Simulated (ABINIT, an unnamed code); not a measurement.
An unnamed-code input for a self-consistent single point of YMg3 (P-6m2, 4 atoms in the cell) (DFT, LDA (PW92), plane waves, PAW files made with PBE):

Unnamed-code input:
```yaml
crystal:
  lattice:
    - [3.24183000, 0.00000000, 0.00000000]
    - [-1.62091500, 2.80750700, 0.00000000]
    - [0.00000000, 0.00000000, 10.71364400]
  atoms:
    - { symbol: Y, position: [0.66666700, 0.33333300, 0.50000000] }
    - { symbol: Mg, position: [0.66666700, 0.33333300, 0.00000000] }
    - { symbol: Mg, position: [0.33333300, 0.66666700, 0.24212000] }
    - { symbol: Mg, position: [0.33333300, 0.66666700, 0.75788000] }
basis:
  ecutwfc: 30.9 Ry
kpoints:
  mp_grid: { grid: [12, 12, 4] }
hamiltonian:
  xc: lda
  pseudopotentials: { paw: { folder: ./paw }, kind: paw }
scf:
  occupations: { method: gaussian, width: 0.0073 Ry }
output:
  forces: true
  eigenvalues: true
  stress: true
```

Question: Translate this input to ABINIT.

Answer: One input that does it (others would too):

```
# YMg3, PseudoDojo nc-sr-04 LDA standard
pp_dirpath "./"
pseudos "Y.upf, Mg.upf"
acell 3*1.0 Angstrom
rprim
         3.2418299222    0.0000000181    0.0000000000
        -1.6209149767    2.8075070583    0.0000000000
         0.0000000000    0.0000000000   10.7136440000
natom 4
ntypat 2
znucl 39 12
typat 1 2 2 2
xred
         0.6666666667    0.3333333333    0.5000000000
         0.6666666667    0.3333333333    0.0000000000
         0.3333333333    0.6666666667    0.2421200000
         0.3333333333    0.6666666667    0.7578800000
ecut 42 Ha
occopt 7
tsmear 0.00367493
nband 28
kptopt 1
ngkpt 12 12 4
nshiftk 1
shiftk 0 0 0
nstep 60
tolvrs 1.0e-12
prtwf 0
prtden 0
prtvol 1
enunit 1
```

Basis, cutoffs, solver keys and any potentials are the target program's own. This input uses DFT, LDA (PW92), plane waves, norm-conserving pseudopotentials (PseudoDojo nc-sr-04 LDA standard). LDA parametrisations can differ slightly between programs. The width in Ry is rounded to four decimals.

The starting cell comes from a database of computed structures (which also holds hypothetical and non-ambient phases and stackings), without a prior relaxation at this level. For this run, on top of that: lattice scaled by 0.98.
